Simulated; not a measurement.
**A computed series for Mo2N: pressure series**

Base system: Mo$_{2}$N in the anti-anatase structure (space group I4_1/amd, No. 141).

```
CELL_PARAMETERS angstrom
     -2.12676     2.12676     4.01407
      2.12676    -2.12676     4.01407
      2.12676     2.12676    -4.01407
ATOMIC_POSITIONS crystal
  Mo 0.98922 0.48922 0.50000
  Mo 0.23922 0.23922 0.00000
  Mo 0.76078 0.76078 0.00000
  Mo 0.51078 0.01078 0.50000
  N  0.25000 0.75000 0.50000
  N  0.50000 0.50000 0.00000
```

Cell and atoms are relaxed at each pressure.

Calculations: unnamed code, PBE, PAW, cutoff 420 eV, without spin-orbit coupling, earlier PAW set.

```
variant           c/a ratio  volume per atom
----------------  ---------  ---------------
base                  1.887         12.10 Å³
pressure −2 GPa       1.890         12.19 Å³
pressure −1 GPa       1.889              [?]
pressure 3 GPa        1.884         11.98 Å³
pressure 7 GPa        1.879         11.83 Å³
pressure 15 GPa       1.871         11.56 Å³
pressure 30 GPa         [?]         11.12 Å³
pressure 50 GPa         [?]         10.65 Å³
pressure 75 GPa       1.837         10.17 Å³
pressure 100 GPa      1.829              [?]
```

Q: What belongs in the blanks?

A: 
- pressure −1 GPa, volume per atom: 12.15 Å³
- pressure 30 GPa, c/a ratio: 1.859
- pressure 50 GPa, c/a ratio: 1.847
- pressure 100 GPa, volume per atom: 9.78 Å³

Load acts through the strain it causes; cell and atoms are relaxed under it. Stability against distortions was not tested. Competing high-pressure phases were not computed. The final runs are not spin-polarised.
